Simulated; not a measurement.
Functionals compared on OH on the 1x1 (10-10) surface of wurtzite GaN (cut with top plane Ga + N), one in a 2x1 cell, started at the site 'bridge Ga-Ga-Ga-N-N-N (span 3.3 Å)', in the program (plane waves, PAW). The structure was relaxed with PBE; the other rows are single points on it, each with its references at the same level. Cutoff 420 eV (500 eV for r2SCAN). The points keep PBE's geometry, so the relaxation of a polaron and the settling of charge on one site are left out.

Set-up: 34 atoms, 9.3 Å thick at the start under the adsorbate (thin: gaps and levels are the slab's own); mesh 3x4x1; 0.01 eV smearing; dipole correction on; 16 atoms held, the rest relaxed; no symmetry held; spin-polarised, ending with about 1.0 μB a cell; orders that need a larger cell were not tried, no spin-orbit, no U, no dispersion correction. At the end it is bonded to Ga. In PBE it is, or lies within 0.03 eV of, the lowest of the starts that converged. These notes are the PBE run's. r2SCAN: The program's check for a lower electronic state was not made. Adsorption energies are against H2O(g) − ½ H2(g). A negative adsorption energy means that the adsorbate is more stable on the surface than in its reference.

```csv
functional,adsorption energy (eV),magnetic moment of the cell (μB),rough cost of the single point
PBE,0.44,1.00,–
RPBE,0.47,1.00,around 6 core-minutes (rough)
r2SCAN,___,1.00,around 10 core-minutes (rough)
```

Question: Some entries are withheld; supply them.

Answer: 
- r2SCAN, adsorption energy (eV): 0.10

The program is a first-principles code.
